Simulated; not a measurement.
# What strain tensor (xx, yy, zz, yz, xz, xy) = (−0.20, +2.14, +0.01, −0.55, −0.32, +0.91) % does to GaS

The parent structure is GaS in the beta-GaS type structure (space group P6_3/mmc, No. 194; a = 3.591 Å, c = 15.449 Å; layered, stacked along the Cartesian z axis). Axes: x lies along a and z along c of the hexagonal cell.

It is then changed as follows: strain tensor (xx, yy, zz, yz, xz, xy) = (−0.20, +2.14, +0.01, −0.55, −0.32, +0.91) %, atoms relaxed at fixed cell.

The values are results of Kohn–Sham DFT with the PBE-D3(BJ) functional, run with PAW and 420 eV plane waves, no SOC, not measurements. Γ-centred 11×11×3 mesh, Fermi–Dirac width 0.05 eV.

| quantity | base | changed | shift |
|---|---|---|---|
| volume per atom | 21.56 Å³ | 21.98 Å³ | +0.42 Å³ |
| space group | P6_3/mmc (No. 194) | P-1 (No. 2) | – |
| energy relative to the base (free energy F) | 0 meV/atom | +4.1 meV/atom | +4.1 meV/atom |
| pressure (mean of the normal stresses, compression positive) | 0.00 GPa | -0.90 GPa | -0.90 GPa |
| band gap | 1.56 eV | 1.38 eV | -0.175 eV |
| gap character | – | indirect, Γ → T₂ | – |
| smallest direct gap | 1.65 eV | 1.44 eV | -0.21 eV |
| valence-band top at Γ (three highest levels, from the VBM) | 0.00, -1.42, -1.42 eV | 0.00, -1.41, -1.43 eV | – |
| largest internal atomic displacement | – | 0.051 Å | – |
| stress (xx, yy, zz, yz, xz, xy; compression positive) | – | (-0.33, -2.20, -0.18, 0.13, 0.06, -0.68) GPa | – |

No phonon test of stability was made. k-point labels follow each cell's own Brillouin zone.
